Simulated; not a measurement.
**A computed series for CsBr: response to strain**

Consider CsBr in the CsCl type structure (space group Pm-3m, No. 221; a = 4.3890 Å). Axes: x, y, z lie along the cube axes.

Strains are applied to the cell and any free atomic positions relax; under biaxial strain the out-of-plane vector relaxes too.

Calculations: plane-wave PAW DFT at the PBE level (unnamed code 420 eV), spin-orbit coupling left out.

Candidates:
(a) strain tensor (xx, yy, zz, yz, xz, xy) = (−0.01, +1.70, +0.65, +0.53, +1.31, +1.30) %
(b) biaxial strain +2.07 %, plane normal [001], relaxed out of plane
(c) tensor shear ε_xz = −0.79 %
(d) isotropic strain +1.36 %

Notes on the quantities. energy relative to the base: free energy F.

Question: Order them by energy relative to the base, highest first.

Answer: (b) biaxial strain +2.07 %, plane normal [001], relaxed out of plane (+3.2 meV/atom), (d) isotropic strain +1.36 % (+2.5 meV/atom), (a) strain tensor (xx, yy, zz, yz, xz, xy) = (−0.01, +1.70, +0.65, +0.53, +1.31, +1.30) % (+1.9 meV/atom), (c) tensor shear ε_xz = −0.79 % (+0.2 meV/atom)

Whether these cells are dynamically stable was not tested.
